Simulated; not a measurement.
## GaP: energy against strain

GaP (zinc blende, F-43m, 20.865 Å³/atom at rest) under an equal strain ε in the (111) plane with the normal axis free, as in a coherent film. PBE in a plane-wave DFT program (PAW, default set), 420 eV, 10×10×10 Γ-centred mesh, Fermi-Dirac smearing 0.05 eV; ions are relaxed within the symmetry of each cell.

Here s stands for strain and y for E less E0.

| strain (%) | E less E0 (meV/atom) |
|---|---|
| -1.25 | 3.84 |
| -0.83 | 1.68 |
| -0.42 | 0.43 |
| 0.00 | 0.00 |
| 0.42 | 0.41 |
| 0.83 | 1.59 |
| 1.25 | 3.59 |
| 2.50 | ? |

Question: Using a parabola, estimate the missing y at s = 2.50 from the other rows, showing the fit.

Answer: Least squares gives y = -0.001 - 0.0815·s + 2.3774·s². Residuals (row less fit): 0.024, -0.024, -0.023, 0.001, 0.026, 0.021, -0.022; standard error 0.029 (degrees of freedom: 4). Twice the quadratic coefficient over the volume, 2 × 2.3774 meV × 10⁴ × 0.1602 / 20.865 Å³, is twice the biaxial elastic modulus of this plane = 365 ± 3 GPa. At the withheld row, y = -0.001 - 0.0815 × 2.50 + 2.3774 × 2.50² = 14.654 meV/atom. The calculation gives 13.97 meV/atom, 0.684 meV/atom below the prediction (4.9 % of the range of y in the table). The row lies outside the fitted rows, so this is an extrapolation. From the scatter of the fitted rows alone, a prediction at this place has a standard error of 0.110 meV/atom, so the miss is 6.2 times that.

One order more, fitted to all 13 runs of the series, follows each within 0.01, so the miss is the next term of a smooth law. Rows are the converged runs of the series near zero and its far end; series whose fitted rows scatter by over a few per cent of the range, as at a crossing or softening among them, aren't shown in this form. Most that stay on the fit to the last digits aren't either.
